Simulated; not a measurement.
## PbO: energy against strain

PbO (litharge, P4/nmm, 18.537 Å³/atom at rest, c along z) under an equal strain ε in the (001) plane with the normal axis free, as in a coherent film. PBEsol-D3(BJ) in a plane-wave DFT program (PAW, default set), 420 eV, 8×8×7 Γ-centred mesh, Fermi-Dirac smearing 0.05 eV; ions are relaxed within the symmetry of each cell.

Here s stands for strain and y for E less E0.

| strain (%) | E less E0 (meV/atom) |
|---|---|
| -3.00 | ? |
| -1.20 | 2.11 |
| -0.60 | 0.52 |
| 0.00 | 0.00 |
| 0.60 | 0.45 |
| 1.20 | 1.89 |

Taking a parabola for y over the 5 complete rows: Least squares gives y = -0.010 - 0.0850·s + 1.3948·s². Residuals (row less fit): 0.009, -0.023, 0.010, 0.009, -0.007; standard error 0.021 (degrees of freedom: 2). Twice the quadratic coefficient over the volume, 2 × 1.3948 meV × 10⁴ × 0.1602 / 18.537 Å³, is twice the biaxial elastic modulus of this plane = 241 ± 3 GPa.

Problem. Estimate the missing y (s = -3.00); what did the run itself give?

Solution. y = -0.010 - 0.0850 × (-3.0) + 1.3948 × (-3.0)² = 12.798 meV/atom. The calculation gives 13.87 meV/atom, 1.072 meV/atom above the prediction (7.7 % of the range of y in the table). The row lies outside the fitted rows, so this is an extrapolation. From the scatter of the fitted rows alone, a prediction at this place has a standard error of 0.132 meV/atom, so the miss is 8.1 times that.

One order more, fitted to all 11 runs of the series, follows each within 0.02, so the miss is the next term of a smooth law. Rows are the converged runs of the series near zero and its far end; series whose fitted rows scatter by over a few per cent of the range, as at a crossing or softening among them, aren't shown in this form. Most that stay on the fit to the last digits aren't either.
